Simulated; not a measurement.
**Alloy series in MoP**

The reference is MoP (space group P-6m2, No. 187; a = 3.2408 Å, c = 3.1954 Å).

The other end (x = 1) is ZrP (space group P-6m2, No. 187; a hypothetical phase, not in the database extracts checked): 18.98 Å³/atom, gap zero; this end may not be an ambient phase.

Zr replaces a fraction x of Mo; each row is one arrangement (x, atoms in the cell, starting space group or random), fully relaxed.

Method: PBE (PAW; 420 eV plane waves; no SOC).

| Zr fraction x | volume per atom (Å³/atom) |
|---|---|
| 0 | 14.532 |
| 0.25 (C2, 8 atoms) | 15.438 |
| 0.25 (Pmm2, 8 atoms) | 15.431 |
| 0.25 (Amm2, 8 atoms) | 15.457 |
| 0.333 (Cm, 6 atoms) | ? |
| 0.667 (R32, 6 atoms) | 17.249 |
| 0.75 (Cmm2, 8 atoms) | 17.689 |
| 1 | 18.976 |

Task: Fit V(x) = (1 − x) V(0) + x V(1) − b x(1 − x) with the ends held (b = 0 is Vegard's rule) to the rows shown and predict the withheld row.

Result: Least squares on the printed values gives b = 1.06 Å³/atom, against 16.012 Å³/atom from the straight line alone (largest residual 0.022 Å³/atom); this predicts 15.777 Å³/atom, and the run gives 15.794 Å³/atom, 0.017 higher.

These are small ordered cells, not random alloys; other orderings at the same x differ. Whether these cells are dynamically stable was not tested. The final runs are not spin-polarised. An odd electron count without spin: MoP, ZrP, ZrMo2P3 and Zr2MoP3. ZrP has a high density of states at the Fermi level and may be magnetic at this level.
